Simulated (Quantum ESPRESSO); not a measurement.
# Quantum ESPRESSO run on LaBi₃ (Pm-3m, 4 atoms in the cell): self-consistent single point

Level of theory: LDA (PZ), SSSP 1.1.2 efficiency (PBE) pseudopotentials (plane waves; Quantum ESPRESSO).

Input:

```fortran
&CONTROL
  calculation = 'scf'
  prefix = 'scf'
  outdir = './tmp/'
  pseudo_dir = './'
  tprnfor = .true.
  tstress = .true.
/
&SYSTEM
  ibrav = 1
  A = 4.9862000000
  nat = 4
  ntyp = 2
  ecutwfc = 50
  ecutrho = 400
  occupations = 'smearing'
  smearing = 'fd'
  degauss = 0.0036749
  input_dft = 'pz'
/
&ELECTRONS
  conv_thr = 1.0e-11
  mixing_beta = 0.7
/
ATOMIC_SPECIES
La   138.9055  La.GGA-PBE-paw-v1.0.UPF
Bi   208.9804  Bi_pbe_v1.uspp.F.UPF
ATOMIC_POSITIONS {crystal}
La    0.0000000000    0.0000000000    0.0000000000
Bi    0.5000000000    0.0000000000    0.5000000000
Bi    0.0000000000    0.5000000000    0.5000000000
Bi    0.5000000000    0.5000000000    0.0000000000
K_POINTS {automatic}
5 5 5  0 0 0
```

Output, abridged:

```
     G-vector sticks info
     --------------------
     sticks:   dense  smooth     PW     G-vecs:    dense   smooth      PW
     Sum        2809    1413    401               112931    39847    6031

     bravais-lattice index     =            1
     lattice parameter (alat)  =       9.4226  a.u.
     unit-cell volume          =     836.5765 (a.u.)^3
     number of atoms/cell      =            4
     number of atomic types    =            2
     number of electrons       =        56.00
     number of Kohn-Sham states=           34
     kinetic-energy cutoff     =      50.0000  Ry
     charge density cutoff     =     400.0000  Ry
     scf convergence threshold =      1.0E-11
     mixing beta               =       0.7000
     number of iterations used =            8  plain     mixing
     Exchange-correlation= PZ
                           (   1   1   0   0   0   0   0)

     crystal axes: (cart. coord. in units of alat)
               a(1) = (   1.000000   0.000000   0.000000 )
               a(2) = (   0.000000   1.000000   0.000000 )
               a(3) = (   0.000000   0.000000   1.000000 )

     reciprocal axes: (cart. coord. in units 2 pi/alat)
               b(1) = (  1.000000  0.000000  0.000000 )
               b(2) = (  0.000000  1.000000  0.000000 )
               b(3) = (  0.000000  0.000000  1.000000 )

     ./La.GGA-PBE-paw-v1.0.UPF
     Pseudo is Projector augmented-wave + core cor, Zval = 11.0
     Shape of augmentation charge: BESSEL
     Using radial grid of 1101 points,  8 beta functions with:
     Q(r) pseudized with 0 coefficients

     ./Bi_pbe_v1.uspp.F.UPF
     Pseudo is Ultrasoft + core correction, Zval = 15.0
     Using radial grid of  899 points,  6 beta functions with:
     Q(r) pseudized with  6 coefficients,  rinner =    1.000   1.000   1.000
                                                       1.000   1.000

     atomic species   valence    mass     pseudopotential
     La               11.00   138.90550     La( 1.00)
     Bi               15.00   208.98040     Bi( 1.00)

     48 Sym. Ops., with inversion, found

   Cartesian axes

     site n.     atom                  positions (alat units)
         1        La     tau(   1) = (   0.0000000   0.0000000   0.0000000  )
         2        Bi     tau(   2) = (   0.5000000   0.0000000   0.5000000  )
         3        Bi     tau(   3) = (   0.0000000   0.5000000   0.5000000  )
         4        Bi     tau(   4) = (   0.5000000   0.5000000   0.0000000  )

     number of k points=    10  Fermi-Dirac smearing, width (Ry)=  0.0037
                       cart. coord. in units 2pi/alat
        k(    1) = (   0.0000000   0.0000000   0.0000000), wk =   0.0160000
        k(    2) = (   0.0000000   0.0000000   0.2000000), wk =   0.0960000
        k(    3) = (   0.0000000   0.0000000   0.4000000), wk =   0.0960000
   [... 7 lines left out ...]

     Dense  grid:   112931 G-vectors     FFT dimensions: (  60,  60,  60)

     Smooth grid:    39847 G-vectors     FFT dimensions: (  45,  45,  45)

     Initial potential from superposition of free atoms

     starting charge      52.9913, renormalised to      56.0000

     negative rho (up, down):  1.298E-01 0.000E+00

     Self-consistent Calculation

     iteration #  1     ecut=    50.00 Ry     beta= 0.70
     Davidson diagonalization with overlap
     ethr =  1.00E-02,  avg # of iterations =  2.2

     negative rho (up, down):  1.186E-01 0.000E+00

     total energy              =    -999.27472597 Ry
     estimated scf accuracy    <       1.43543908 Ry

     iteration #  2     ecut=    50.00 Ry     beta= 0.70
     Davidson diagonalization with overlap
     ethr =  2.56E-03,  avg # of iterations =  3.4

     negative rho (up, down):  1.254E-01 0.000E+00

     total energy              =    -999.69297189 Ry
     estimated scf accuracy    <       0.16339328 Ry

     iteration #  3     ecut=    50.00 Ry     beta= 0.70
     Davidson diagonalization with overlap
     ethr =  2.92E-04,  avg # of iterations =  9.3

     negative rho (up, down):  1.260E-01 0.000E+00

     total energy              =    -999.72373882 Ry
     estimated scf accuracy    <       0.07072822 Ry

   [... 9 blocks of this kind left out ...]

     iteration # 13     ecut=    50.00 Ry     beta= 0.70
     Davidson diagonalization with overlap
     ethr =  1.00E-13,  avg # of iterations =  5.1

     negative rho (up, down):  1.271E-01 0.000E+00

     total energy              =    -999.74868690 Ry
     estimated scf accuracy    <          1.7E-11 Ry

     iteration # 14     ecut=    50.00 Ry     beta= 0.70
     Davidson diagonalization with overlap
     ethr =  1.00E-13,  avg # of iterations =  1.7

     negative rho (up, down):  1.271E-01 0.000E+00

     End of self-consistent calculation

          k = 0.0000 0.0000 0.0000 (  4945 PWs)   bands (ev):

   -21.0075 -10.5274 -10.5274 -10.5274 -10.5268 -10.4065 -10.4065 -10.3940
   -10.3940 -10.3749 -10.3749 -10.3749 -10.3088 -10.3088 -10.3088 -10.2756
    -4.6938  -4.6938  -4.6938  -0.7144   2.5035   2.5035   8.7014   8.7014
     8.7014  11.9880  11.9880  11.9880  12.9657  12.9657  13.4341  13.4341
    13.4341  13.7991

          k = 0.0000 0.0000 0.2000 (  5013 PWs)   bands (ev):

   -21.0066 -10.5254 -10.5170 -10.5079 -10.5079 -10.4138 -10.4029 -10.3957
   -10.3866 -10.3772 -10.3772 -10.3769 -10.3298 -10.3298 -10.3087 -10.2853
    -4.7450  -4.6828  -4.6828  -0.4598   2.1205   2.5483   8.7602   8.7602
     9.0421  10.7832  11.4386  11.4386  13.0601  13.4729  13.7417  13.7713
    13.7713  13.7902

   [... 8 blocks of this kind left out ...]

     the Fermi energy is    12.1551 ev

!    total energy              =    -999.74868690 Ry
     estimated scf accuracy    <          2.7E-12 Ry
     smearing contrib. (-TS)   =      -0.00206734 Ry
     internal energy E=F+TS    =    -999.74661956 Ry

     The total energy is F=E-TS. E is the sum of the following terms:
     one-electron contribution =    -133.14902380 Ry
     hartree contribution      =     104.03958045 Ry
     xc contribution           =    -200.79149989 Ry
     ewald contribution        =    -384.35330712 Ry
     one-center paw contrib.   =    -385.49236920 Ry

     convergence has been achieved in  14 iterations

     negative rho (up, down):  1.271E-01 0.000E+00

     Forces acting on atoms (cartesian axes, Ry/au):

     atom    1 type  1   force =     0.00000000    0.00000000    0.00000000
   [... zero for the other atoms too ...]

     Total force =     0.000000     Total SCF correction =     0.000000

     negative rho (up, down):  1.271E-01 0.000E+00
          total   stress  (Ry/bohr**3)                   (kbar)     P=      -29.96
  -0.00020369   0.00000000   0.00000000          -29.96        0.00        0.00
   0.00000000  -0.00020369   0.00000000            0.00      -29.96        0.00
   0.00000000   0.00000000  -0.00020369            0.00        0.00      -29.96

   JOB DONE.
```

The run converged in 14 iterations.

The starting cell comes from a database of computed structures (which also holds hypothetical and non-ambient phases and stackings), without a prior relaxation at this level. Its lattice was rescaled by a random factor within 2.5 % of one.

Cost on one core of a shared machine: roughly 4 min.
